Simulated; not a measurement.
A (111) superlattice of 4 double layers of MgSe and 5 of HgSe (both in the zinc blende type), in-plane lattice that of MgSe; the cell holds Mg4Se9Hg5 (MgSe held in this type, which need not be the stable form). The layers are 13.8 Å (MgSe) and 18.7 Å (HgSe) thick, and the averaged potential energy of an electron has a slope of +1.0 MV/cm × e in MgSe.

Computed with PBE (plane waves to 420 eV, PAW). Scalar-relativistic, without spin–orbit coupling. Its k-point mesh 9×9×1, Fermi–Dirac width 0.01 eV.

Question: If the potential steps at the two interfaces cancelled and the slope were uniform in each layer, what slope would periodicity ask of HgSe, and what drop builds up across MgSe?

Answer: The potential must return over a period, so the slope in HgSe is −(+1.0) × 13.8 / 18.7 = -0.7 MV/cm × e if the steps at the two interfaces cancel; the supercell shows -1.0, so these assumptions don't hold well here: the two (111) interfaces are not equivalent, and HgSe has no gap in this calculation, so that its carriers can screen the field unevenly. The drop across MgSe is 0.14 eV.
